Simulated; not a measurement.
Levels about the gap of amorphous Si12Hf8O40 (60 atoms in a cell of 860 Å³, 4.64 g/cm³; zone centre alone, so wide bands show as single levels with stretches between that a denser mesh fills), at the geometry that PBE relaxed, where it gives 0.0 GPa on a denser mesh. The participation number counts the atoms over which a state spreads; weights are charges in smoothed Voronoi cells. The levels come from a single point, so bond lengths are those of that geometry. Method of the levels: PBE, scalar-relativistic without spin-orbit coupling. Sampling: the zone centre alone; Fermi-Dirac width 0.02 eV; no spin polarisation. At PBE the highest filled level spreads over about 11 of the 60 atoms, fewer than the filled levels listed below it; a cell this small doesn't show whether it is a band-tail state.

It comes from a melt-quench run on a machine-learned potential (CHGNet), relaxed afterwards by DFT. O atoms were pushed apart under 1.9 Å during the dynamics, to hinder bonds among them. The hot cell started wider than the set density and was brought back towards it in steps. It is the lowest in DFT energy of 2 quenches. It is a model cell: composition and starting density were chosen by hand, and all elements were melted together. No dispersion term was used. Its density started from a set value of 4.85 and ended at 4.64 g/cm³. Cooling (nominally 310 K/ps over its main leg) ran many orders faster than in experiment, which tends to leave more defects and strain. A cell of this size samples the disorder only roughly. Volume and shape were free in the relaxation.

| E - E(highest filled), eV | filling | participation number | largest on | weight O | weight Hf | weight Si |
|---|---|---|---|---|---|---|
| -0.35 | filled | 24.8 | O, 2 neighbours | 0.96 | 0.02 | 0.03 |
| -0.31 | filled | 16.7 | O, 2 neighbours | 0.96 | 0.02 | 0.02 |
| -0.27 | filled | 16.3 | O, 2 neighbours | 0.95 | 0.02 | 0.02 |
| -0.24 | filled | 15.9 | O, 2 neighbours | 0.96 | 0.01 | 0.03 |
| -0.20 | filled | 17.7 | O, 3 neighbours | 0.96 | 0.02 | 0.02 |
| -0.13 | filled | 12.8 | O, 2 neighbours | 0.96 | 0.02 | 0.02 |
| 0.00 | filled | 10.8 | O, 2 neighbours | 0.96 | 0.02 | 0.02 |
| 4.64 | empty | 18.4 | Hf, 5 neighbours | 0.58 | 0.36 | 0.06 |
| 4.78 | empty | 7.8 | Hf, 6 neighbours | 0.40 | 0.58 | 0.02 |
| 4.97 | empty | 4.5 | Hf, 6 neighbours | 0.35 | 0.61 | 0.05 |
| 5.09 | empty | 3.2 | Hf, 6 neighbours | 0.34 | 0.63 | 0.03 |
| 5.24 | empty | 19.2 | Hf, 6 neighbours | 0.43 | 0.52 | 0.05 |
| 5.36 | empty | 8.3 | Hf, 7 neighbours | 0.34 | 0.64 | 0.02 |
| 5.42 | empty | 14.5 | Hf, 7 neighbours | 0.36 | 0.61 | 0.03 |

Most localised among these is the empty level at +5.09 eV, on a Hf atom, which has 6 neighbours (O 1.95 Å, O 1.99 Å, O 2.06 Å, O 2.15 Å, O 2.30 Å, O 2.58 Å).
